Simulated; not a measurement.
Start from ZrN in the rock salt structure (space group Fm-3m, No. 225; a = 4.5522 Å). Axes: x, y, z lie along the cube axes.

Calculations: PBEsol (plane waves to 420 eV, PAW, no spin-orbit coupling).

Strains are applied to the cell and any free atomic positions relax.

One change was made to it. Results:

```tsv
quantity	base	after
energy relative to the base (free energy F)	0 meV/atom	+9.1 meV/atom
shortest interatomic distance	2.276 Å	2.276 Å
pressure (mean of the normal stresses, compression positive)	0.0 GPa	-5.2 GPa
```

Q: Which change produced these results?
A. strain tensor (xx, yy, zz, yz, xz, xy) = (−0.88, +1.76, −0.38, +0.76, +0.37, −1.01) %
B. isotropic strain +2.01 %
C. uniaxial strain ε_yy = +2.16 %

A: C, uniaxial strain ε_yy = +2.16 %. For comparison, the pressure in the other runs: strain tensor (xx, yy, zz, yz, xz, xy) = (−0.88, +1.76, −0.38, +0.76, +0.37, −1.01) % gives -0.9 GPa; isotropic strain +2.01 % gives -14.1 GPa.

Without a gap, meshes like the base's 18×18×18 leave anisotropic stresses uncertain by several tenths of a GPa, and small strain energies with them. Stability against distortions was not tested. The final runs are not spin-polarised. An odd electron count without spin: ZrN.

The program is a first-principles code.
